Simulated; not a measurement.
Adsorption energy and surface dipole of O on the 1x1 (111) surface of fcc Au (the real clean face reconstructs), one in a 2x2 cell, started at the site 'bridge Au-Au (span 2.9 Å)', worked from the runs' numbers; total energies count from the potentials' own zero.

All values below come from PBE (plane waves to 420 eV, PAW).

Slab: 17 atoms, 7.2 Å thick at the start under the adsorbate (thin: gaps and levels are the slab's own); k 6x6x1, smearing 0.1 eV, dipole-corrected; 8 atoms held, the rest relaxed; held to the start's symmetry, so lower structures may exist; spin-polarised, no spin-orbit, no U, no dispersion correction. The starting moment vanished. At the end it is bonded to 3 Au. In PBE it is, or lies within 0.03 eV of, the lowest of the starts that converged.

```tsv
quantity	value
slab with the adsorbate	-210951.463 eV
clean slab, same cell and mesh	-210386.462 eV
reference, ½ O2(g)	-564.968 eV
area of the cell	29.93 Å²
change of the step from the bottom to the top vacuum level	0.535 eV
```

Problem. What is the adsorption energy against this reference?

Solution. E(slab + adsorbate) − E(slab) − E(reference) = -0.03 eV, so in this state the adsorbate is about as stable as in the reference (so small a value leaves the sign open on a slab this thin), at a coverage of 3.34 a nm².

Problem. What dipole does adsorption add to the slab along the outward normal (Helmholtz relation, ε₀ = 0.005526 e/(V·Å))?

Solution. p = −ε₀·A·ΔV = -0.088 e·Å = -0.42 D; its negative end points to the vacuum, which raises the vacuum level.
